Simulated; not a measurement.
Structure of amorphous germanium (Ge₄₈) (periodic cell):

```
Ge
1.0
   10.31562     0.00000     0.00000
    0.00000    10.31562     0.00000
    0.00000     0.00000    10.31562
Ge
48
Direct
  0.41085   0.74132   0.23164
  0.05996   0.66049   0.22674
  0.56566   0.74255   0.66345
  0.65162   0.25335   0.06146
  0.29928   0.05149   0.75260
  0.59485   0.92065   0.25551
  0.83458   0.59674   0.43060
  0.01721   0.42087   0.37225
  0.96868   0.50929   0.72468
  0.23303   0.13219   0.34569
  0.02458   0.87428   0.85434
  0.16724   0.76549   0.49330
  0.44411   0.52289   0.35446
  0.26160   0.24689   0.12909
  0.87565   0.73519   0.98942
  0.32404   0.81734   0.68001
  0.75978   0.88798   0.62478
  0.03529   0.19333   0.48171
  0.57822   0.01314   0.01990
  0.11041   0.20806   0.71108
  0.62365   0.61290   0.13920
  0.47670   0.30729   0.24363
  0.27059   0.58017   0.07246
  0.69516   0.05410   0.79415
  0.66887   0.64919   0.88291
  0.76772   0.37349   0.65829
  0.82976   0.06057   0.45743
  0.48041   0.10878   0.40172
  0.19647   0.85248   0.05059
  0.81385   0.75825   0.22762
  0.93096   0.10678   0.85318
  0.22512   0.64173   0.83124
  0.22073   0.52382   0.45500
  0.44996   0.76446   0.96106
  0.59392   0.53344   0.54724
  0.13281   0.91326   0.28881
  0.63213   0.40504   0.86928
  0.03367   0.35479   0.13005
  0.46365   0.38411   0.69827
  0.90079   0.98351   0.24368
  0.88379   0.16949   0.08210
  0.01569   0.53874   0.96910
  0.33603   0.05097   0.99132
  0.21555   0.43576   0.68649
  0.50063   0.14394   0.65294
  0.69295   0.25947   0.44622
  0.75239   0.41097   0.25000
  0.96344   0.74253   0.63947
```

These are PBE, scalar-relativistic without spin-orbit coupling (plane waves to 420 eV, PAW) values and carry that method's errors. Neutral PBE cell, relaxed on one k-point at (1/4, 1/4, 1/4); sampling for pressure, energy and levels: a 2×2×2 Γ-centred mesh; Fermi-Dirac width 0.05 eV; no spin polarisation.

Preparation: random packing, a CHGNet melt and quench, and a DFT relaxation. The hot cell started wider than the set density and was brought back towards it in steps. It is the lowest in DFT energy of 4 quenches. It is a model cell: composition and starting density were chosen by hand, and all elements were melted together. No dispersion term was used. A short ab initio anneal came between quench and relaxation. Its density started from a set value of 4.87 and ended at 5.27 g/cm³, denser than the diamond-type crystal at this level, whereas real amorphous germanium is less dense than its crystal. The quench (nominally 19 K/ps over its main leg) was far faster than any real one, so the model tends to hold more defects than a real film. Values belong to this one cell and scatter from quench to quench. The volume was free in the relaxation, at fixed shape.

### Question
Give the pressure, the energy against reference phases and the spacing of the highest filled and lowest empty levels.

### Answer

```yaml
Pressure on a 2×2×2 Γ-centred mesh: -0.01 GPa
Largest force and stress component on that mesh (the relaxation ran on one k-point at (1/4, 1/4, 1/4)): 0.29 eV/Å and 1.2 GPa
Energy relative to germanium (lowest mix at this level among the phases computed, not always the ambient ones): 255 meV/atom
Gap on a 2×2×2 Γ-centred mesh (PBE): none; the highest filled and lowest empty bands, by electron count, overlap by 0.28 eV
```

The levels at the Fermi energy are partly filled. A closed spacing in one fast-quenched cell at PBE doesn't show the material to be a metal.

Neighbours within Ge-Ge 2.85 Å count as bonded.

A PBE run on one k-point at (1/4, 1/4, 1/4), where the levels are 0.46 eV apart, started with 1 μB on atoms that lack a bond or may hold spare charge lost its moments; other starts weren't tried.
